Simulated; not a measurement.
For AlB2-type NbB2, PBE-D4 (plane waves, PAW) gives:

| Property | Result |
|---|---|
| lattice parameter a | 3.092 Å |
| lattice parameter c | 3.279 Å |

What does r²SCAN (plane waves, PAW) give for the same quantities?


- lattice constant a: 3.103 Å (rises by 0.4 %)
- lattice parameter c: 3.321 Å (grows by 1.3 %)

Changes are worked out from the printed values.

Unless a cell is named, each level is at its own relaxed cell (PBE-D4 9.05, r²SCAN 9.23 Å³/atom).

The program's density-functional and Hartree–Fock values are scalar-relativistic unless marked +SOC, with PAW data made under PBE.
